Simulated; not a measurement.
An input (plane-wave PAW DFT at the r2SCAN+rVV10 level (500 eV), no SOC):

Input:
```yaml
crystal:
  lattice:
    - [3.5433765792, 0, 0]
    - [1.7716882896, 3.0686541327, 0]
    - [0, 0, 24.1179545167]
  atoms:
    - { symbol: Se, position: [0.6666666667, 0.6666666667, 0.3109716454] }
    - { symbol: Ti, position: [0, 0, 0.374047051] }
    - { symbol: Se, position: [0.3333333333, 0.3333333333, 0.4371224565] }
    - { symbol: Se, position: [0.6666666667, 0.6666666667, 0.5628775435] }
    - { symbol: Ti, position: [0, 0, 0.625952949] }
    - { symbol: Se, position: [0.3333333333, 0.3333333333, 0.6890283546] }
basis: { ecutwfc: 500, ecutrho_ratio: 4, xc_grid: 4, fft_grid_basis: typed }
kpoints: { mp_grid: { grid: [15, 15, 1] } }
hamiltonian:
  xc: r2scan
  dispersion: rvv10
  pseudopotentials: { kind: paw }
scf: { occupations: { method: fermi_dirac, width: 0.05 } }
relax: { f_tol: 0.01, max_steps: 60, cell: { stress_tol: 0.02, fix: [c, alpha, beta] } }
output: { forces: true, stress: true }
checkpoint: { write: state.ck, write_every: 1000 }
```

Question: Which symmetry and how many k-points will the program report, and about how many plane waves at Γ?

Answer: Space group P-3m1 (ITA 164) with 12 operations, k-points 27 of 225, and 6723 plane waves at Γ.

Whether these cells are dynamically stable was not tested. All final runs are without spin polarisation. The cell was made from TiSe2 in the CdI2 type structure (space group P-3m1, No. 164; layered, stacked along the Cartesian z axis) by this change: a free-standing slab of 2 layers (6 atoms, 3 a layer) is cut normal to the stacking axis, with 15 Å of vacuum and the in-plane cell relaxed.
